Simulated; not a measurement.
## (GaAs)4/(InAs)5 zinc blende (111) superlattice on InAs

A (111) superlattice of 4 double layers of GaAs and 5 of InAs (both in the zinc blende type), in-plane lattice that of InAs; the cell holds Ga4As9In5.

Methods: PBE (plane waves to 420 eV, PAW); HSE06 (plane waves to 420 eV, PAW); HSE06 with spin-orbit coupling (plane waves to 420 eV, PAW). Geometries and values that name no level are of the first. Values not marked SOC have no spin–orbit coupling; PBE gaps are too small against experiment. Its k-point mesh 9×9×1, Fermi–Dirac width 0.01 eV. HSE06 ran on meshes of its own (6×6×1); its edges and gaps are taken over the mesh and over extra points off it, mostly where PBE has its edges.

| Property | Value |
|---|---|
| period | 30.74 Å |
| in-plane lattice vector | 4.375 Å |
| strain of bulk GaAs held on this lattice, in plane and along the normal | +7.69 %, then -2.88 % |
| PBE gap of the superlattice over the mesh and listed points off it | under 0.05 eV |
| slope of the mean potential energy in GaAs | -1.9 MV/cm × e |
| slope of the mean potential energy in InAs | +1.4 MV/cm × e |
| HSE06 gap of the superlattice over the mesh and listed points off it | 0.18 eV |
| HSE06+SOC gap of the superlattice over the mesh and listed points off it | 0.13 eV |

```xyz
18
Lattice="4.3750 0.0000 0.0000 -2.1875 3.7889 0.0000 0.0000 0.0000 30.7418" Properties=species:S:1:pos:R:3 pbc="T T T"
Ga     0.0000     0.0000    -0.1412
As     0.0000     0.0000     2.3532
Ga     0.0000     2.5259     3.0804
As     0.0000     2.5259     5.5765
Ga     2.1875     1.2630     6.2999
As     2.1875     1.2630     8.7978
Ga     0.0000     0.0000     9.5216
As     0.0000     0.0000    12.0143
In     0.0000     2.5259    12.9063
As     0.0000     2.5259    15.5823
In     2.1875     1.2630    16.4778
As     2.1875     1.2630    19.1512
In     0.0000     0.0000    20.0477
As     0.0000     0.0000    22.7195
In     0.0000     2.5259    23.6190
As     0.0000     2.5259    26.2887
In     2.1875     1.2630    27.1916
As     2.1875     1.2630    29.8713
```
